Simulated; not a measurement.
# Cr3Ru, pressure series

Consider Cr₃Ru in the A15 (Cr3Si type) structure (space group Pm-3n, No. 223; a = 4.5720 Å; non-magnetic; a cell from a computed database, its experimental status unchecked).

Cell and atoms are relaxed at each pressure.

The values are results of PBEsol, PAW, 420 eV (without spin-orbit coupling), not measurements.

Notes on the quantities. enthalpy: H = E + PV relative to the base's energy.

```tsv
variant	enthalpy	lattice parameter a
base	–	457.2 pm
pressure −2 GPa	-0.15 eV/atom	458.3 pm
pressure −1 GPa	-0.07 eV/atom	457.7 pm
pressure 0.3 GPa	+0.02 eV/atom	457.0 pm
pressure 0.7 GPa	+0.05 eV/atom	456.8 pm
pressure 1.5 GPa	+0.11 eV/atom	456.4 pm
pressure 3 GPa	+0.22 eV/atom	455.7 pm
pressure 5 GPa	+0.37 eV/atom	454.7 pm
pressure 7.5 GPa	+0.55 eV/atom	453.5 pm
pressure 10 GPa	+0.73 eV/atom	452.3 pm
```

Load acts through the strain it causes; cell and atoms are relaxed under it. No phonon test of stability was made. Competing high-pressure phases were not computed. Starting moments died away, wholly or in part, for the base; another magnetic solution may exist. The final runs are not spin-polarised.
